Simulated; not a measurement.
**Defect calculation: Se on the P site (broken-bond start) in zinc-blende GaP**

The numbers are results of PBE, PAW (plane waves to 420 eV), not measurements. A supercell of 64 sites (2×2×2 repeats of a cell of 8 atoms) was used; the energies come from a 2×2×2 shifted sampling of its zone. Sites at the start: the P site; started 0.95 Å off site, one bond broken. Finite-size correction: monopole term and site-potential alignment. Dielectric constants: PBE linear response of the host. Host gap at this level: 1.57 eV. These values are not converged in cell size to better than tenths of an eV. Levels are measured in PBE's own, too narrow, gap. Spin–orbit coupling is left out. Each state is the lowest found from its start.

Formation energies E_f are given with the Fermi level at the valence-band maximum. Chemical conditions: Ga-rich (Δμ(P) = -0.86 eV, Δμ(Se) = -1.19 eV, bounded by GaSe (P6_3/mmc); only phases computed here count, gases as isolated molecules at 0 K); P-rich (Δμ(P) = 0.00 eV, Δμ(Se) = -0.40 eV, bounded by Ga2Se3 (Cc); only phases computed here count, gases as isolated molecules at 0 K). Reference phases: P: black phosphorus, Se: trigonal Se.

Charges with a result: +1, 0, −1. Others weren't obtained, and one of them could lie lower, also by skipping a charge.

```tsv
charge	moment (μB)	largest move off a lattice site (Å)	image correction with alignment (eV)	E_f, Ga-rich (eV)	E_f, P-rich (eV)
+1	not spin-polarised	0.17	0.20	-0.30	-0.22
0*	quenched	0.17	–	–	–
−1*	not spin-polarised	0.17	–	–	–
```

* At this level the carrier isn't localised at the defect: at charge 0 electrons occupy the conduction band; at charge −1 electrons occupy the conduction band. Such a state is shallow or no state of the defect, and this cell gives it no level.

Starting moments that weren't kept: charge 0 began with 1 μB and ended with 0.0.

No other site or start that was run ended lower by more than 0.1 eV.
